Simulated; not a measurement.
Base system: Al in the fcc (Cu type) structure (space group Fm-3m, No. 225; relaxed with 0.1 eV smearing).

```yaml
crystal:
  lattice:
    - [0.00000, 2.02038, 2.02038]
    - [2.02038, 0.00000, 2.02038]
    - [2.02038, 2.02038, 0.00000]
  atoms:
    - { symbol: Al, position: [0.00000, 0.00000, 0.00000] }
```

Cartesian axes are those of the cell as printed.

Calculations: DFT with PBE, PAW potentials and a 420 eV plane-wave cutoff, without spin-orbit coupling, earlier PAW set.

Base values:

The shortest interatomic distance comes out as 2.857 Å.

It is then changed as follows: the symmetric strain tensor [-0.0195 0.0020 -0.0101; 0.0020 -0.0166 -0.0029; -0.0101 -0.0029 -0.0073], atoms relaxed at fixed cell.

Problem. How does this affect the shortest interatomic distance?

Solution. The shortest interatomic distance shrinks by 0.067 Å to 2.790 Å.

Problem. What does the calculation give for the stress after the change?

Solution. The stress (xx, yy, zz, yz, xz, xy; compression positive) amounts to (4.1, 3.9, 3.4, 0.2, 0.8, -0.1) GPa.

No phonon test of stability was made.
